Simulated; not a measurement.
# Input and output of a self-consistent single point for CuInS₂ (P1, 8 atoms in the cell) (unnamed code)

Level of theory: PBE, PAW files (plane waves; the unnamed code).

This input was run:

Unnamed-code input:
```yaml
# CuInS2
crystal:
  lattice:
    - [-2.760000, 2.760000, 5.565000]
    - [2.760000, -2.760000, 5.565000]
    - [2.760000, 2.760000, -5.565000]
  atoms:
    - { symbol: In, position: [0.499585, 0.515406, 0.020918] }
    - { symbol: In, position: [0.266588, 0.779837, 0.532072] }
    - { symbol: Cu, position: [-0.008149, -0.004681, -0.020406] }
    - { symbol: Cu, position: [0.732004, 0.240680, 0.471703] }
    - { symbol: S, position: [0.879433, 0.875385, 0.517083] }
    - { symbol: S, position: [0.099902, 0.622956, 0.971245] }
    - { symbol: S, position: [0.390496, 0.352028, 0.493560] }
    - { symbol: S, position: [0.640141, 0.118389, 0.013823] }
basis:
  ecutwfc: 420.0
kpoints:
  mp_grid:
    grid: [4, 4, 5]
hamiltonian:
  xc: pbe
  pseudopotentials:
    paw: { folder: ./paw }
    kind: paw
scf:
  occupations:
    method: fermi_dirac
    width: 0.02
output:
  forces: true
  eigenvalues: true
  stress: true
```

Log, with long lists cut:

```
WARN dft: RAYON_NUM_THREADS=1 ignored (pool sized by the plan → 1); use --threads N
Pseudopotentials: kind: paw
Pseudopotential: In, paw, valence charge 13
Pseudopotential: Cu, paw, valence charge 19
Pseudopotential: S, paw, valence charge 6
Crystal: 8 atoms, lattice volume = 169.568 Å³
Basis set: ecut = 420 eV, 3339 PW (Γ), exchange–correlation on 96×96×96 points (8 copies of the dense FFT grid, shifted against one another)
Bands: 53, of which v1, the nominal top of the filled ones, is band 44 counted from 1 (43 counted from 0)
Symmetry: 1 space group operations
Space group: P1 (ITA 1), of the structure as read, at distance tolerance 5.5e-5 Å
k-points: 42 of 80 (time reversal used)
Initial density: superposition of atomic densities (chi_scale 0.1, normalization cell, long waves kept (reshape's long-wave potential 0.01 eV rms))
Initial wavefunctions: pseudopotential atomic-orbital guess
Eigensolver: davidson
Functional: x = pbe(κ = 0.804, μ = 0.2195149727645171), c = pbe(β = 0.06672455060314922)
SCF iter   1: F=—  HF=-28058.208524 eV  |F-HF|=—  |Δ(HF+E_count)|=         —  Δρ=4.27e-2  dr2=2.25e0  ethr=3.10e-3  ⟨swp⟩=7.5  Hψ=9171  notcnv=0
all-band conjugate gradients solve this SCF's bands
preconditioner: auto → Resta (q_TF=auto, 2.446 Å⁻¹)
SCF iter   2: F=—  HF=-28057.922572 eV  |F-HF|=—  |Δ(HF+E_count)|=   2.86e-1  Δρ=1.82e-2  dr2=5.31e-1  ethr=2.56e-3  ⟨swp⟩=2.0  Hψ=3207  notcnv=0  defer=139
SCF iter   3: F=—  HF=-28057.893125 eV  |F-HF|=—  |Δ(HF+E_count)|=   2.94e-2  Δρ=1.94e-2  dr2=3.83e-1  ethr=6.03e-4  ⟨swp⟩=2.0  Hψ=3263  notcnv=0  defer=142
SCF iter   4: F=—  HF=-28057.816808 eV  |F-HF|=—  |Δ(HF+E_count)|=   7.63e-2  Δρ=2.62e-3  dr2=1.11e-2  ethr=4.35e-4  ⟨swp⟩=2.0  Hψ=3379  notcnv=0  defer=144
SCF iter   5: F=—  HF=-28057.823502 eV  |F-HF|=—  |Δ(HF+E_count)|=   6.69e-3  Δρ=7.45e-4  dr2=1.63e-3  ethr=1.26e-5  ⟨swp⟩=2.0  Hψ=3240  notcnv=0  defer=144
SCF iter   6: F=—  HF=-28057.824733 eV  |F-HF|=—  |Δ(HF+E_count)|=   1.23e-3  Δρ=3.08e-4  dr2=1.23e-4  ethr=1.85e-6  ⟨swp⟩=2.0  Hψ=3408  notcnv=0  defer=144
SCF iter   7: F=—  HF=-28057.824788 eV  |F-HF|=—  |Δ(HF+E_count)|=   5.49e-5  Δρ=2.53e-4  dr2=6.96e-5  ethr=1.40e-7  ⟨swp⟩=2.0  Hψ=3888  notcnv=0  defer=144
SCF iter   8: F=—  HF=-28057.824748 eV  |F-HF|=—  |Δ(HF+E_count)|=   4.01e-5  Δρ=2.22e-4  dr2=4.85e-5  ethr=7.91e-8  ⟨swp⟩=2.0  Hψ=3930  notcnv=0  defer=144
SCF iter   9: F=—  HF=-28057.824744 eV  |F-HF|=—  |Δ(HF+E_count)|=   3.23e-6  Δρ=3.70e-5  dr2=1.59e-6  ethr=5.52e-8  ⟨swp⟩=2.3  Hψ=3179  notcnv=0  defer=144
SCF iter  10: F=—  HF=-28057.824745 eV  |F-HF|=—  |Δ(HF+E_count)|=   5.72e-7  Δρ=6.70e-6  dr2=8.13e-8  ethr=1.14e-10  ⟨swp⟩=11.7  Hψ=12235  notcnv=0
SCF iter  11: F=-28057.824745 eV  HF=-28057.824745 eV  |F-HF|=5.49e-9  |Δ(HF+E_count)|=   1.27e-7  Δρ=1.74e-6  dr2=8.23e-9  ethr=9.24e-11  ⟨swp⟩=5.9  Hψ=7974  notcnv=0
SCF 1 converged in 11 iterations: F = -28057.824745 eV  dr2 = 8.23e-9
SCF converged after 11 iterations
Free energy (F): -28057.824745 eV
Harris-Foulkes:  -28057.824745 eV  (|F-HF|=5.49e-9)
Internal energy: -28057.824733 eV  (E = F + TS)
E sigma→0 (E₀):  -28057.824739 eV
Entropy (-TS):   -0.000012 eV (-0.001 meV/atom)
Fermi energy:    8.124578 eV
--- Per-component energies (eV) ---
  E_band       = -1102.370245
  E_kinetic    = 1385.206342
  E_local      = -15575.537474  (includes V_loc(G=0)·N_el)
  E_nonlocal   = 2588.643070
  E_hartree    = 6640.219381
  E_xc         = -777.111634
  E_vxc        = -684.803281  (∫ρ·V_xc dr)
  E_paw        = -14495.201163  (= ΣΔE_a)
  E_vpaw       = -2096.321267  (= ΣTr[D̂ρ^β])
  E_aug_tail   = 0.002225  (compensation charges beyond the density's cutoff)
  E_ewald      = -7824.045481
  E_smearing   = -0.000012  (= −TS)
  E_closure    = -0.000000  (closes the sum)
  Σ components = -28057.824745   (vs F -28057.824745, Δ=0.00e0)
--- Forces (eV/Å), atoms counted from 1 ---
  atom   1  In    -1.04904093    -0.40234066    -0.01761803
  atom   2  In    -2.06749925    -0.98683791    -1.20619835
  atom   3  Cu     0.35175898     0.42052431    -0.17028571
  atom   4  Cu     0.10040757     0.43662443    -0.11346858
  atom   5  S      1.19646729    -0.05124807     0.81551423
  atom   6  S      0.40826089    -0.37294033    -0.64917759
  atom   7  S      0.11483258    -0.66544574    -0.02980065
  atom   8  S      0.94481601     1.62166383     1.37103103
  max |Σ_I F_I| component: 3.64e-6 eV/Å
--- Stress (GPa, compression-positive) ---
        3.675072       1.802837       0.380046
        1.802837       4.205687       3.184229
        0.380046       3.184229       3.968966
  P = ⅓ Tr σ = 3.9499 GPa (39.499 kbar)
  The stress holds the Pulay correction. Without it, at fixed plane waves, as pw.x and ABINIT print it: P = 3.9022 GPa
--- Band table (eV; the first three rows and the last of 42) ---
  k-point 0: bands = ["-103.4909", "-103.4849", "-60.9256", "-60.9249", "-60.8851", "-60.8746", "-60.8633", "-60.8555", "-7.5899", "-7.4305", "-7.2596", "-7.0241", "-6.9961", "-6.9508", "-6.8998", "-6.8938", "-6.8383", "-6.8275", "-6.1717", [...]
  k-point 1: bands = ["-103.4909", "-103.4849", "-60.9256", "-60.9249", "-60.8851", "-60.8746", "-60.8633", "-60.8555", "-7.5929", "-7.4440", "-7.2519", "-7.0479", "-7.0045", "-6.9653", "-6.8922", "-6.8894", "-6.8364", "-6.8284", "-5.9208", [...]
  k-point 2: bands = ["-103.4909", "-103.4849", "-60.9256", "-60.9249", "-60.8851", "-60.8746", "-60.8633", "-60.8555", "-7.5959", "-7.4593", "-7.2328", "-7.1053", "-7.0104", "-6.9783", "-6.8838", "-6.8805", "-6.8329", "-6.8310", "-5.3643", [...]
  k-point 41: bands = ["-103.4909", "-103.4849", "-60.9256", "-60.9249", "-60.8851", "-60.8746", "-60.8633", "-60.8555", "-7.5912", "-7.4329", "-7.2581", "-7.1151", "-6.9811", "-6.9267", "-6.9044", "-6.9000", "-6.8283", "-6.8247", "-5.4162", [...]
```

The run converged in 11 iterations.

The starting cell has typed, rounded lattice constants, without a prior relaxation at this level. Its atoms were displaced at random from the sites of space group no. 122. Spin polarisation is off. With a pressure of about 4 GPa the cell is away from its equilibrium volume at this level. Forces in this geometry exceed 1 eV/Å. The unnamed code's pressure includes its estimate of the finite-basis (Pulay) stress.
